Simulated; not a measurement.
A self-consistent single point of ZnS (R3m, 2 atoms in the cell) with the unnamed code

Level of theory: PBE (plane waves, PAW; the unnamed code).

Input as run:

Unnamed-code input:
```yaml
crystal:
  lattice:
    - [0.000000, 2.718525, 2.718525]
    - [2.718525, 0.000000, 2.718525]
    - [2.718525, 2.718525, 0.000000]
  atoms:
    - { symbol: Zn, position: [0.005309, 0.005309, 0.005309] }
    - { symbol: S, position: [0.250000, 0.250000, 0.250000] }
basis:
  ecutwfc: 420.0 eV
kpoints:
  mp_grid: { grid: [8, 8, 8] }
hamiltonian:
  xc: pbe
  pseudopotentials: { kind: paw }
scf:
  occupations: { method: fermi_dirac, width: 0.02 eV }
output:
  forces: true
  eigenvalues: true
  stress: true
```

The program printed (abridged):

```
WARN dft: RAYON_NUM_THREADS=1 ignored (pool sized by the plan → 1); use --threads N
Pseudopotentials: kind: paw
Pseudopotential: Zn, paw, valence charge 12
Pseudopotential: S, paw, valence charge 6
Crystal: 2 atoms, lattice volume = 40.182 Å³
Basis set: ecut = 420 eV, 749 PW (Γ), exchange–correlation on 54×54×54 points (8 copies of the dense FFT grid, shifted against one another)
Bands: 13, of which v1, the nominal top of the filled ones, is band 9 counted from 1 (8 counted from 0)
Symmetry: 6 space group operations
Space group: R3m (ITA 160), of the structure as read, at distance tolerance 3.4e-5 Å
k-points: 65 of 512 (time reversal used)
Initial density: superposition of atomic densities (neutral atoms: chi_scale 0, normalization atom), corrected by the library's trained network
Initial wavefunctions: pseudopotential atomic-orbital guess
Eigensolver: davidson
Functional: x = pbe(κ = 0.804, μ = 0.2195149727645171), c = pbe(β = 0.06672455060314922)
SCF iter   1: F=—  HF=-4222.726380 eV  |F-HF|=—  |Δ(HF+E_count)|=         —  Δρ=6.00e-4  dr2=1.93e-4  ethr=1.77e-3  ⟨swp⟩=5.8  Hψ=5081  notcnv=0
all-band conjugate gradients solve this SCF's bands
preconditioner: auto → none
SCF iter   2: F=—  HF=-4222.726669 eV  |F-HF|=—  |Δ(HF+E_count)|=   2.90e-4  Δρ=5.05e-4  dr2=4.70e-5  ethr=1.07e-6  ⟨swp⟩=2.5  Hψ=2182  notcnv=0
SCF iter   3: F=—  HF=-4222.726696 eV  |F-HF|=—  |Δ(HF+E_count)|=   2.70e-5  Δρ=1.67e-4  dr2=7.58e-6  ethr=2.61e-7  ⟨swp⟩=2.0  Hψ=1365  notcnv=0
SCF iter   4: F=—  HF=-4222.726702 eV  |F-HF|=—  |Δ(HF+E_count)|=   6.07e-6  Δρ=7.26e-5  dr2=9.88e-7  ethr=4.21e-8  ⟨swp⟩=2.0  Hψ=1365  notcnv=0
SCF iter   5: F=—  HF=-4222.726706 eV  |F-HF|=—  |Δ(HF+E_count)|=   3.47e-6  Δρ=3.23e-5  dr2=2.92e-7  ethr=5.49e-9  ⟨swp⟩=2.0  Hψ=1430  notcnv=0
SCF iter   6: F=-4222.726706 eV  HF=-4222.726706 eV  |F-HF|=8.60e-9  |Δ(HF+E_count)|=   4.81e-7  Δρ=3.56e-6  dr2=2.30e-9  ethr=5.56e-10  ⟨swp⟩=5.2  Hψ=4060  notcnv=0
SCF 1 converged in 6 iterations: F = -4222.726706 eV  dr2 = 2.30e-9
SCF converged after 6 iterations
Free energy (F): -4222.726706 eV
Harris-Foulkes:  -4222.726706 eV  (|F-HF|=8.60e-9)
Internal energy: -4222.726706 eV  (E = F + TS)
E sigma→0 (E₀):  -4222.726706 eV
Fermi energy:    6.587294 eV
--- Per-component energies (eV) ---
  E_band       = 1.907041
  E_kinetic    = 237.909859
  E_local      = -2053.059576  (includes V_loc(G=0)·N_el)
  E_nonlocal   = 642.862018
  E_hartree    = 858.043582
  E_xc         = -234.172494
  E_vxc        = -139.246061  (∫ρ·V_xc dr)
  E_paw        = -2428.693254  (= ΣΔE_a)
  E_vpaw       = -402.646336  (= ΣTr[D̂ρ^β])
  E_aug_tail   = -0.000354  (compensation charges beyond the density's cutoff)
  E_ewald      = -1245.616486
  E_smearing   = -0.000000  (= −TS)
  E_closure    = 0.000000  (closes the sum)
  Σ components = -4222.726706   (vs F -4222.726706, Δ=0.00e0)
--- Forces (eV/Å), atoms counted from 1 ---
  atom   1  Zn    -0.17546303    -0.17546303    -0.17546303
  atom   2  S      0.17546557     0.17546557     0.17546557
  max |Σ_I F_I| component: 2.54e-6 eV/Å
--- Stress (GPa, compression-positive) ---
        0.339320       0.649176       0.649176
        0.649176       0.339320       0.649176
        0.649176       0.649176       0.339320
  P = ⅓ Tr σ = 0.3393 GPa (3.393 kbar)
  The stress holds the Pulay correction. Without it, at fixed plane waves, as pw.x and ABINIT print it: P = 0.2743 GPa
--- Band table (eV; the first three rows and the last of 65) ---
  k-point 0: bands = ["-7.4679", "-0.7585", "-0.6979", "-0.6979", "-0.2393", "-0.2393", "5.4941", "5.5772", "5.5772", "7.5833", "11.9192", "11.9192", "11.9748"]
  k-point 1: bands = ["-7.3555", "-0.7410", "-0.6910", "-0.6808", "-0.2409", "-0.2401", "4.4661", "5.3582", "5.4448", "8.4018", "11.8150", "12.1386", "12.2332"]
  k-point 2: bands = ["-7.0626", "-0.6952", "-0.6445", "-0.6372", "-0.2385", "-0.2349", "2.7841", "5.0385", "5.1557", "8.9518", "12.4075", "12.4347", "12.6389"]
  k-point 64: bands = ["-6.5537", "-0.5704", "-0.5704", "-0.2136", "-0.2136", "-0.0560", "0.2573", "4.6876", "4.6876", "8.9000", "12.5232", "12.5232", "14.3927"]
```

The run converged in 6 iterations.

The starting cell has typed, rounded lattice constants, without a prior relaxation at this level. Its lattice was rescaled by up to half a per cent. One atom was moved a little off its site on purpose. The unnamed code's pressure includes its estimate of the finite-basis (Pulay) stress.
